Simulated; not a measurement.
The starting structures come from a database of crystals and need not be the phases stable at ambient conditions.

 Where the default PAW files enter, the runs use the earlier of the program's two default sets.

Evanescent states of GeI2 (P-3m1, not sure to be the ambient phase, 9 atoms a cell, 35.4 Å³ an atom) along the normal of (001)

All values below come from PBEsol (plane waves, PAW).

The gap is the functional's own, uncorrected, and κ follows it; spin-orbit coupling is left out.

Energies count from the valence-band top; κ is the least over a 12×12 mesh across the current.

```csv
E (eV),κ (1/Å),where
0.05,0.103,Γ
0.15,0.149,Γ
0.25,0.183,Γ
0.35,0.209,Γ
0.45,…,Γ
0.55,…,Γ
0.65,…,off Γ
0.75,…,off Γ
0.85,…,off Γ
0.95,…,off Γ
1.05,…,off Γ
1.15,…,off Γ
1.25,…,off Γ
1.35,…,off Γ
1.45,0.224,off Γ
1.55,0.214,off Γ
1.65,0.203,off Γ
1.75,0.161,Γ
```

Some entries are withheld; supply them.


- 0.45, κ (1/Å): 0.230
- 0.55, κ (1/Å): 0.248
- 0.65, κ (1/Å): 0.253
- 0.75, κ (1/Å): 0.253
- 0.85, κ (1/Å): 0.252
- 0.95, κ (1/Å): 0.250
- 1.05, κ (1/Å): 0.248
- 1.15, κ (1/Å): 0.244
- 1.25, κ (1/Å): 0.238
- 1.35, κ (1/Å): 0.232
